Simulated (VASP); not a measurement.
# SnTe: energy against strain

SnTe (rock salt, Fm-3m, 32.836 Å³/atom and stress up to 0.12 GPa in the relaxed cell, cube axes along x, y and z) under a strain ε along a cube axis (axis z), the other axes held. PBE in VASP (plane waves, PAW), 480 eV, 8×8×8 Γ-centred mesh, Gaussian smearing 0.05 eV; ions are relaxed, or left where forces stay under 0.02 eV/Å, within the symmetry of each cell.

Here s stands for strain and y for E less E0.

| strain (%) | E less E0 (meV/atom) |
|---|---|
| -3.00 | ? |
| -1.50 | 3.22 |
| -1.00 | 1.51 |
| -0.50 | 0.45 |
| 0.00 | 0.00 |
| 0.50 | 0.14 |
| 1.00 | 0.82 |
| 1.50 | 2.03 |

Problem. Fit y against s with a parabola, and predict the withheld value at s = -3.00.

Solution. Least squares gives y = 0.001 - 0.3757·s + 1.1657·s². Residuals (row less fit): 0.033, -0.032, -0.030, -0.001, 0.035, 0.029, -0.030; standard error 0.039 (degrees of freedom: 4). Twice the quadratic coefficient over the volume, 2 × 1.1657 meV × 10⁴ × 0.1602 / 32.836 Å³, is the elastic constant C11 = 114 ± 2 GPa (± standard error of the fit, which holds the terms cut off). At the withheld row, y = 0.001 - 0.3757 × (-3.0) + 1.1657 × (-3.0)² = 11.619 meV/atom. The calculation gives 12.56 meV/atom, 0.941 meV/atom above the prediction (7.5 % of the range of y in the table). The row lies outside the fitted rows, so this is an extrapolation. From the scatter of the fitted rows alone, a prediction at this place has a standard error of 0.149 meV/atom, so the miss is 6.3 times that.

A polynomial of degree 3 through the 12 other runs of the series gives 12.52 there, so most of the miss is curvature that the fit leaves out. This level leaves no gap over 0.05 eV at strain -1.50, -1.00, -0.50, 0.00 %. Spin-orbit coupling is left out, which can shift these values for the heavy elements here. SnTe stands in this structure, which distorts at low temperature. Rows are the converged runs of the series near zero and its far end; series whose fitted rows scatter by over a few per cent of the range, as at a crossing or softening among them, aren't shown in this form, nor equations of state whose B0' disagrees with the runs' pressures. Most that stay on the fit to the last digits aren't either.
